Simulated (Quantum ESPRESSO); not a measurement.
Output of a Quantum ESPRESSO run (abridged):

```
     Message from routine setup:
     using ibrav=0 with symmetry is DISCOURAGED, use correct ibrav instead
     G-vector sticks info
     --------------------
     sticks:   dense  smooth     PW     G-vecs:    dense   smooth      PW
     Sum        1993    1993    561                66299    66299   10059

     bravais-lattice index     =            0
     lattice parameter (alat)  =       8.8141  a.u.
     unit-cell volume          =     684.7477 (a.u.)^3
     number of atoms/cell      =            5
     number of atomic types    =            3
     number of electrons       =        50.00
     number of Kohn-Sham states=           30
     kinetic-energy cutoff     =      80.0000  Ry
     charge density cutoff     =     320.0000  Ry
     scf convergence threshold =      1.0E-10
     mixing beta               =       0.7000
     number of iterations used =            8  plain     mixing
     Exchange-correlation= SLA  PW   NOGX NOGC
                           (   1   4   0   0   0   0   0)

     crystal axes: (cart. coord. in units of alat)
               a(1) = (   1.000000   0.000000   0.000000 )
               a(2) = (   0.000000   1.000000   0.000000 )
               a(3) = (   0.000000   0.000000   1.000000 )

     reciprocal axes: (cart. coord. in units 2 pi/alat)
               b(1) = (  1.000000  0.000000  0.000000 )
               b(2) = (  0.000000  1.000000  0.000000 )
               b(3) = (  0.000000  0.000000  1.000000 )

     ./Sc.upf
     Pseudo is Norm-conserving + core correction, Zval = 11.0
     Using radial grid of 1622 points,  6 beta functions with:

     ./Sn.upf
     Pseudo is Norm-conserving + core correction, Zval = 14.0
     Using radial grid of 1608 points,  6 beta functions with:

     ./B.upf
     Pseudo is Norm-conserving + core correction, Zval =  3.0
     Using radial grid of 1498 points,  4 beta functions with:

     atomic species   valence    mass     pseudopotential
     Sc               11.00    44.95590     Sc( 1.00)
     Sn               14.00   118.71000     Sn( 1.00)
     B                 3.00    10.81000     B ( 1.00)

     48 Sym. Ops., with inversion, found

   Cartesian axes

     site n.     atom                  positions (alat units)
         1        Sc     tau(   1) = (   0.5000000   0.0000000   0.5000000  )
         2        Sc     tau(   2) = (   0.0000000   0.5000000   0.5000000  )
         3        Sc     tau(   3) = (   0.5000000   0.5000000   0.0000000  )
         4        Sn     tau(   4) = (   0.0000000   0.0000000   0.0000000  )
         5        B      tau(   5) = (   0.5000000   0.5000000   0.5000000  )

     number of k points=    20  Fermi-Dirac smearing, width (Ry)=  0.0073
                       cart. coord. in units 2pi/alat
        k(    1) = (   0.0000000   0.0000000   0.0000000), wk =   0.0092593
        k(    2) = (   0.0000000   0.0000000   0.1666667), wk =   0.0555556
        k(    3) = (   0.0000000   0.0000000   0.3333333), wk =   0.0555556
   [... 17 lines left out ...]

     Dense  grid:    66299 G-vectors     FFT dimensions: (  54,  54,  54)

     Initial potential from superposition of free atoms

     starting charge      49.9918, renormalised to      50.0000

     Self-consistent Calculation

     iteration #  1     ecut=    80.00 Ry     beta= 0.70
     Davidson diagonalization with overlap
     ethr =  1.00E-02,  avg # of iterations =  2.1

     total energy              =    -452.72432493 Ry
     estimated scf accuracy    <       1.38931203 Ry

     iteration #  2     ecut=    80.00 Ry     beta= 0.70
     Davidson diagonalization with overlap
     ethr =  2.78E-03,  avg # of iterations =  4.9

     total energy              =    -452.99730364 Ry
     estimated scf accuracy    <       2.93763742 Ry

     iteration #  3     ecut=    80.00 Ry     beta= 0.70
     Davidson diagonalization with overlap
     ethr =  2.78E-03,  avg # of iterations =  3.6

     total energy              =    -453.47545488 Ry
     estimated scf accuracy    <       0.03046620 Ry

   [... 13 blocks of this kind left out ...]

     iteration # 17     ecut=    80.00 Ry     beta= 0.70
     Davidson diagonalization with overlap
     ethr =  7.28E-12,  avg # of iterations =  5.1

     total energy              =    -453.48578795 Ry
     estimated scf accuracy    <          1.1E-10 Ry

     iteration # 18     ecut=    80.00 Ry     beta= 0.70
     Davidson diagonalization with overlap
     ethr =  2.23E-13,  avg # of iterations =  6.0

     End of self-consistent calculation

          k = 0.0000 0.0000 0.0000 (  8289 PWs)   bands (ev):

   -38.7922 -38.7344 -38.7344 -17.8353 -17.8353 -17.8353 -17.7350 -17.7350
   -17.7350 -17.4711 -17.4711 -17.4711 -10.6102 -10.6102 -10.6102 -10.6075
   -10.6075   1.6320   3.9058   9.0964   9.0964   9.0964   9.4033   9.4033
     9.9337   9.9337   9.9337  12.2644  12.2644  12.2644

          k = 0.0000 0.0000 0.1667 (  8293 PWs)   bands (ev):

   -38.7888 -38.7378 -38.7344 -17.8268 -17.8268 -17.8247 -17.7381 -17.7381
   -17.7362 -17.4846 -17.4768 -17.4768 -10.6101 -10.6095 -10.6095 -10.6068
   -10.6059   1.8101   3.9390   8.0777   9.0342   9.0342   9.5938   9.7609
     9.7609   9.9904  10.0086  11.0560  12.1349  12.1349

   [... 18 blocks of this kind left out ...]

     the Fermi energy is     9.9281 ev

!    total energy              =    -453.48578795 Ry
     estimated scf accuracy    <          3.3E-12 Ry
     smearing contrib. (-TS)   =      -0.00367211 Ry
     internal energy E=F+TS    =    -453.48211584 Ry

     The total energy is F=E-TS. E is the sum of the following terms:
     one-electron contribution =    -152.96457269 Ry
     hartree contribution      =      95.14101848 Ry
     xc contribution           =     -93.97041743 Ry
     ewald contribution        =    -301.68814419 Ry

     convergence has been achieved in  18 iterations

     Forces acting on atoms (cartesian axes, Ry/au):

     atom    1 type  1   force =     0.00000000    0.00000000    0.00000000
   [... zero for the other atoms too ...]

     Total force =     0.000000     Total SCF correction =     0.000000

          total   stress  (Ry/bohr**3)                   (kbar)     P=      -60.06
  -0.00040825   0.00000000   0.00000000          -60.06        0.00        0.00
   0.00000000  -0.00040825   0.00000000            0.00      -60.06        0.00
   0.00000000   0.00000000  -0.00040825            0.00        0.00      -60.06

   JOB DONE.
```

### Question
What input produced this log?

### Answer
Other spellings and defaults could give the same log, and not every line can be read from it. The input that was run (DFT, LDA (PW92), plane waves, PseudoDojo standard norm-conserving (LDA) pseudopotentials):

```fortran
&CONTROL
  calculation = 'scf',
  prefix = 'Sc3SnB',
  outdir = './tmp/',
  pseudo_dir = './',
  tprnfor = .true.,
  tstress = .true.,
/
&SYSTEM
  ibrav = 0,
  nat = 5,
  ntyp = 3,
  ecutwfc = 80,
  occupations = 'smearing',
  smearing = 'fd',
  degauss = 0.0073499,
/
&ELECTRONS
  conv_thr = 1e-10,
/
ATOMIC_SPECIES
Sc    44.9559  Sc.upf
Sn   118.7100  Sn.upf
B     10.8100  B.upf
CELL_PARAMETERS {bohr}
   8.8140775980     0.0000000000     0.0000000000
   0.0000000000     8.8140775980     0.0000000000
   0.0000000000     0.0000000000     8.8140775980
ATOMIC_POSITIONS {angstrom}
Sc    2.3321045000    0.0000000000    2.3321045000
Sc    0.0000000000    2.3321045000    2.3321045000
Sc    2.3321045000    2.3321045000    0.0000000000
Sn    0.0000000000    0.0000000000    0.0000000000
B     2.3321045000    2.3321045000    2.3321045000
K_POINTS {automatic}
6 6 6  0 0 0
```

The starting cell comes from a database of computed structures (which also holds hypothetical and non-ambient phases and stackings), without a prior relaxation at this level. Its lattice was rescaled by a random factor within 2.5 % of one. With a pressure of about -6 GPa the cell is away from its equilibrium volume at this level.
